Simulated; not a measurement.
## A computed series for MnPd: response to strain

Consider MnPd (space group P4/mmm, No. 123; ferromagnetic; relaxed with 0.1 eV smearing).

```yaml
crystal:
  lattice:
    - [2.93504, 0.00000, 0.00000]
    - [0.00000, 2.93504, 0.00000]
    - [0.00000, 0.00000, 3.34614]
  atoms:
    - { symbol: Mn, position: [0.00000, 0.00000, 0.00000] }
    - { symbol: Pd, position: [0.50000, 0.50000, 0.50000] }
```

Cartesian axes are those of the cell as printed.

Strains are applied to the cell and any free atomic positions relax; under biaxial strain the out-of-plane vector relaxes too.

Calculations: PBEsol, no spin-orbit coupling.

Notes on the quantities. pressure: mean of the normal stresses, compression positive.

| case | volume per atom | largest site moment | pressure | space group |
|---|---|---|---|---|
| base | 14.41 Å³ | 3.84 μB | 0.0 GPa | P4/mmm (No. 123) |
| biaxial strain −3.13 %, plane normal [001], relaxed out of plane | 14.19 Å³ | 3.78 μB | 1.9 GPa | P4/mmm (No. 123) |
| biaxial strain −1.97 %, plane normal [001], relaxed out of plane | 14.28 Å³ | 3.81 μB | 1.1 GPa | P4/mmm (No. 123) |
| biaxial strain −0.52 %, plane normal [001], relaxed out of plane | 14.38 Å³ | 3.83 μB | 0.2 GPa | P4/mmm (No. 123) |
| isotropic strain +0.36 % | 14.57 Å³ | 3.86 μB | -1.6 GPa | P4/mmm (No. 123) |
| isotropic strain +1.61 % | 15.12 Å³ | 3.92 μB | -6.6 GPa | P4/mmm (No. 123) |
| tensor shear ε_xy = −2.33 % | 14.40 Å³ | 3.82 μB | 0.3 GPa | Cmmm (No. 65) |

The magnetic state is the one reached from the starting moments; the real material's order can differ, and small cells can't hold many antiferromagnetic ones. Whether these cells are dynamically stable was not tested.
